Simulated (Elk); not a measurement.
```
CELL_PARAMETERS angstrom
      1.48553    -2.57301     0.00000
      1.48553     2.57301     0.00000
      0.00000     0.00000     5.60314
ATOMIC_POSITIONS crystal
  Cd 0.33333 0.66667 0.25892
  Cd 0.66667 0.33333 0.75000
```

Method: PBE, all-electron FP-LAPW, Elk's shipped species files, APW+lo basis with extra local orbitals run with Elk.

The set-up and first iterations of an Elk log for Cd (P-3m1, 2 atoms in the cell):

```
│ Elk code version 10.2.4 │

All units are atomic (Hartree, Bohr, etc.)

│ Ground-state run starting from atomic densities │

Lattice vectors :
   2.807244612      -4.862290297       0.000000000
   2.807244612       4.862290297       0.000000000
   0.000000000       0.000000000       10.58840004

Unit cell volume      :    289.0556601
Brillouin zone volume :   0.8581399630

Muffin-tin inner radius fraction :   0.1000000000E-01

Nuclei treated as point charges

Species :    1 (Cd)
 parameters loaded from : Cd.in
 name : cadmium
 nuclear charge    :   -48.00000000
 electronic charge :    48.00000000
 atomic mass :    204912.7175
 muffin-tin radius :    2.600000000
 number of radial points in muffin-tin :    597
 atomic positions (lattice), magnetic fields (Cartesian) :
   1 :   0.33333333  0.16666667  0.25446200    0.00000000  0.00000000  0.00000000
   2 :  -0.33333333 -0.16666667 -0.25446200    0.00000000  0.00000000  0.00000000

   [... lines left out ...]
Maximum |G+k| for APW functions       :    2.884615385
Maximum (1/2)|G+k|²                   :    4.160502959
Maximum |G| for potential and density :    16.00000000
 potential will be trimmed for |G| > 2 gkmax
Constant for pseudocharge density :   10
Radial integration step length :    4

G-vector grid sizes :     30    30    54
Number of G-vectors :    20051

Maximum angular momentum used for
 APW functions                      :    8
 outer part of muffin-tin           :    6
 inner part of muffin-tin           :    3

Total nuclear charge    :   -96.00000000
Total core charge       :    60.00000000
Total valence charge    :    36.00000000
Total excess charge     :    0.000000000
Total electronic charge :    96.00000000

Effective Wigner radius, rₛ :   0.8957920665

Number of empty states         :    8
Total number of valence states :   26
Total number of core states    :   60

Conduction state local-orbitals added automatically
Total number of local-orbitals :  164

Exchange-correlation functional :     20     0     0
 Perdew-Burke-Ernzerhof, Phys. Rev. Lett. 77, 3865 (1996)
 gradient requirement :    1
 generalised gradient approximation (GGA)

Smearing type :    3
 Fermi-Dirac
Smearing width :   0.3674930000E-02
Effective electronic temperature (K) :    1160.451112

Mixing type :    3
 Broyden mixing, J. Phys. A: Math. Gen. 17, L317 (1984)

Kohn-Sham potential initialised from atomic data
│ Self-consistent loop started │
│ Loop number : 1 │
 total energy                :     -11194.8319967
│ Loop number : 2 │
 total energy                :     -11194.9475833
RMS change in Kohn-Sham potential (target) :   0.8496826994E-01 (  0.3700000000E-15)
Absolute change in total energy (target)   :   0.1155866066     (  0.3700000000E-13)
│ Loop number : 3 │
 total energy                :     -11194.9235596
RMS change in Kohn-Sham potential (target) :   0.8433614049E-01 (  0.3700000000E-15)
Absolute change in total energy (target)   :   0.4872876640E-02 (  0.3700000000E-13)
│ Loop number : 4 │
 total energy                :     -11193.3972140
RMS change in Kohn-Sham potential (target) :   0.4085127984E-01 (  0.3700000000E-15)
Absolute change in total energy (target)   :    1.525127313     (  0.3700000000E-13)
│ Loop number : 5 │
 total energy                :     -11192.5342277
RMS change in Kohn-Sham potential (target) :   0.1370124065E-01 (  0.3700000000E-15)
Absolute change in total energy (target)   :    1.244268159     (  0.3700000000E-13)
│ Loop number : 6 │
 total energy                :     -11192.2820957
RMS change in Kohn-Sham potential (target) :   0.3630184030E-02 (  0.3700000000E-15)
Absolute change in total energy (target)   :   0.5631989836     (  0.3700000000E-13)
│ Loop number : 7 │
 total energy                :     -11192.2088645
RMS change in Kohn-Sham potential (target) :   0.4192223386E-03 (  0.3700000000E-15)
   [... lines left out ...]
```

Q: How does the run end?

A: The run stops at the limit of 100 iterations, flagged as unconverged, because its targets (3.7e-16 Ha for the potential, 3.7e-14 Ha for the energy) lie far below the numerical noise and cannot be reached. For practical purposes it is self-consistent: the total energy has settled at -11192.2123812 Ha and only jitters in the last printed digit. The log goes on:

```
 total energy                :     -11192.2123812
RMS change in Kohn-Sham potential (target) :   0.2679629790E-08 (  0.3700000000E-15)
   [... lines left out ...]
RMS change in Kohn-Sham potential (target) :   0.2776254677E-08 (  0.3700000000E-15)
Absolute change in total energy (target)   :   0.1452153811E-06 (  0.3700000000E-13)
│ Loop number : 98 │
 total energy                :     -11192.2123812
RMS change in Kohn-Sham potential (target) :   0.2647195294E-08 (  0.3700000000E-15)
Absolute change in total energy (target)   :   0.7598464435E-07 (  0.3700000000E-13)
│ Loop number : 99 │
 total energy                :     -11192.2123813
RMS change in Kohn-Sham potential (target) :   0.2689713128E-08 (  0.3700000000E-15)
Absolute change in total energy (target)   :   0.1064909156E-06 (  0.3700000000E-13)
│ Loop number : 100 │
Reached self-consistent loops maximum

Energies :
 Fermi                       :     0.247754925987
 total energy                :     -11192.2123812

Density of states at Fermi energy :    27.39637459
 (states/Hartree/unit cell)

Estimated indirect band gap :   0.1401789295E-01
 from k-point      7 to k-point      7
Estimated direct band gap   :   0.1401789295E-01
 at k-point      7

Charges :
 core                        :    60.00000000
 valence                     :    36.00000000
 interstitial                :    2.682179467
 muffin-tins (core leakage)
  species :    1 (Cd)
   atom    1                 :    46.65891027     (  0.2463094175E-03)
   atom    2                 :    46.65891027     (  0.2463094175E-03)
 total in muffin-tins        :    93.31782053
 total calculated charge     :    95.99886977
 total charge                :    96.00000000
 error                       :   0.1130233038E-02

│ Self-consistent loop stopped │
```

The starting cell has typed, rounded lattice constants, without a prior relaxation at this level. Its lattice was rescaled by up to half a per cent. One atom was moved a little off its site on purpose. Values depend on the basis (sphere radii, cutoffs, local orbitals), which need not be converged.

The run was DFT, PBE, all-electron FP-LAPW, Elk's shipped species files, APW+lo basis with extra local orbitals. Main settings of its input:

```
key              value
-------  -------------
xctype              20
rgkmax             7.5
swidth   0.00367493 Ha
ngridk           6 6 3
gmaxvr       16 1/bohr
nxlo                 2
lorbcnd           true
lmaxi                3
epspot      3.7e-16 Ha
epsengy     3.7e-14 Ha
maxscl             100
```
